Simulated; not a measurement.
**Pressure series in CsPbCl3**

Take CsPbCl3 in the cubic perovskite structure (space group Pm-3m, No. 221; a = 5.736 Å) as the base.

Cell and atoms are relaxed at each pressure.

Computed with PBE, PAW, 420 eV (scalar-relativistic without spin-orbit coupling).

```tsv
P (GPa)	V (Å³/atom)
-1.99	42.598
-1.00	39.735
0.30	37.234
0.70	36.620
1.51	35.532
3.00	33.906
5.00	32.206
7.50	30.568
10.00	29.266
```

**Question.** Fit a third-order Birch–Murnaghan equation of state.

**Answer.** Least squares on P(V) = (3B₀/2)[(V₀/V)^(7/3) − (V₀/V)^(5/3)]·[1 + (3/4)(B₀′ − 4)((V₀/V)^(2/3) − 1)] gives V₀ = 37.75 Å³/atom, B₀ = 22 GPa and B₀′ = 4.6.

Between the base and pressure 1.5 GPa the gap moves from 2.21 eV to 1.97 eV, a mean slope of -160 meV/GPa.

Spin-orbit coupling, missing from the scalar runs, can matter with Pb. Load acts through the strain it causes; cell and atoms are relaxed under it. Stability against distortions was not tested. No other phases were tried under pressure. Many cubic perovskites are stable only at high temperature; tilts and polar distortions were not tested. This is not the structure that CsPbCl3 has at room temperature and ambient pressure.
